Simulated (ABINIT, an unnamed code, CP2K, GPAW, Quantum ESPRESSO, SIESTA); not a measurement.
B₂Pt₃ (Cm, 5 atoms in the cell) computed with different codes at matched settings

Self-consistent single point, at a second geometry (lattice scaled by 0.98). First geometry:

```xyz
5
Lattice="2.7402 -1.5847 0.0000 2.7402 1.5847 0.0000 -0.0328 0.0000 7.3679" Properties=species:S:1:pos:R:3 pbc="T T T"
B     -0.0198     0.0000     4.9162
B     -0.0072     0.0000     2.0606
Pt     1.8183     0.0000     1.0219
Pt     3.6273     0.0000     6.0835
Pt     3.6502     0.0000     3.4167
```

Shared settings, as the unnamed code writes them: kpoints.mp_grid.grid = 9 9 4; scf.occupations.method = fermi_dirac; scf.occupations.width = 0.1 eV. Potentials and cutoffs stand in the table.

| code | model | ΔF from the first geometry (meV/atom) | pressure (GPa) | largest force (eV/Å) | cutoff |
|---|---|---|---|---|---|
| CP2K | LDA (Pade form), GPW, DZVP-MOLOPT-SR-GTH basis, GTH-PADE potentials (GTH_POTENTIALS) | -196.7 | -36.22 | 2.227 | grid 500 Ry |
| Quantum ESPRESSO | LDA (PZ), PSlibrary ultrasoft (LDA) pseudopotentials | -16.0 | 4.87 | 0.451 | 50 Ry |
| ABINIT | LDA (PW92), PAW (JTH v2.0 LDA PAW) | -28.2 | 1.88 | 0.277 | 42 Ry |
| unnamed code | LDA (PW92), PAW files made with PBE | -31.5 | 1.05 | 0.206 | default |
| SIESTA | LDA PW92, numerical atomic orbitals DZP, PseudoDojo LDA standard norm-conserving potentials (rewritten from UPF to PSML) | -35.1 | 0.58 | 0.626 | grid 400 Ry |
| GPAW | LDA (Perdew-Wang 92), GPAW PAW datasets LDA (gpaw-data 1.0.1) | -33.9 | – | 0.125 | 950 eV |

Size of the force on each atom (eV/Å): Sizes of forces hide their directions.

```
code                 B1     B2    Pt3    Pt4    Pt5
----------------  -----  -----  -----  -----  -----
CP2K              1.324  0.638  1.870  2.227  0.328
Quantum ESPRESSO  0.018  0.136  0.450  0.451  0.126
ABINIT            0.038  0.079  0.277  0.274  0.120
unnamed           0.061  0.038  0.190  0.206  0.120
SIESTA            0.114  0.034  0.370  0.626  0.407
GPAW              0.115  0.011  0.125  0.124  0.113
```

A dash marks a value that a program does not give, or that is left out as unsure.

On the unnamed code's run: spin-orbit coupling is off. Spin polarisation is off.

The spread over the programs that give each value: ΔF from the first geometry within 180.7 meV/atom; pressure within 41.09 GPa; largest force within 2.102 eV/Å.

CP2K and SIESTA use small atom-centred bases, whose incompleteness enters pressures, forces and empty levels differently from a plane-wave cutoff. The unnamed code's pressure is given at a fixed set of plane waves, as the other plane-wave codes print theirs; with its correction for the finite basis it is 1.14 GPa. The pressure of GPAW is left out: its cutoff lies under the one at which its stress was checked. The same LDA comes in different parametrisations, which differ slightly. In the pressure, CP2K (by 38.10), Quantum ESPRESSO (by 2.99) and SIESTA (by 1.29) lie more than 1 GPa from the median of the plane-wave programs. In the force vectors, CP2K (by 2.467), Quantum ESPRESSO (by 0.217), SIESTA (by 0.386) and GPAW (by 0.117) lie more than 0.08 eV/Å from the median of the plane-wave programs.

The starting cell comes from a database of computed structures (which also holds hypothetical and non-ambient phases and stackings), without a prior relaxation at this level. For this run, on top of that: lattice scaled by 0.98.

Keys are those of the unnamed code.
